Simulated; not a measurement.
## A computed series for CsPbBr3: response to strain

Consider CsPbBr₃ in the cubic perovskite structure (space group Pm-3m, No. 221).

```yaml
crystal:
  lattice:
    - [5.87207, 0.00000, 0.00000]
    - [0.00000, 5.87207, 0.00000]
    - [0.00000, 0.00000, 5.87207]
  atoms:
    - { symbol: Cs, position: [0.00000, 0.00000, 0.00000] }
    - { symbol: Pb, position: [0.50000, 0.50000, 0.50000] }
    - { symbol: Br, position: [0.50000, 0.00000, 0.50000] }
    - { symbol: Br, position: [0.00000, 0.50000, 0.50000] }
    - { symbol: Br, position: [0.50000, 0.50000, 0.00000] }
```

Cartesian axes are those of the cell as printed.

Strains are applied to the cell and any free atomic positions relax.

Level of theory: PBEsol, no SOC.

Notes on the quantities. energy relative to the base: free energy F.

```
case                         energy relative to the base  band gap  volume per atom
---------------------------  ---------------------------  --------  ---------------
base                                          0 meV/atom   1.43 eV         40.50 Å³
tensor shear ε_xy = +2.00 %                +0.8 meV/atom   1.37 eV         40.48 Å³
tensor shear ε_xy = +1.00 %                +0.2 meV/atom   1.40 eV         40.49 Å³
tensor shear ε_xy = +0.67 %                +0.1 meV/atom   1.41 eV         40.49 Å³
tensor shear ε_xy = +1.67 %                +0.6 meV/atom   1.38 eV         40.48 Å³
tensor shear ε_xy = +0.33 %                 0.0 meV/atom   1.42 eV         40.49 Å³
tensor shear ε_xy = +1.33 %                +0.4 meV/atom   1.39 eV         40.49 Å³
```

Spin-orbit coupling, missing from the scalar runs, can matter with Pb. No phonon test of stability was made. Many cubic perovskites are stable only at high temperature; tilts and polar distortions were not tested. This is not the structure that CsPbBr3 has at room temperature and ambient pressure.
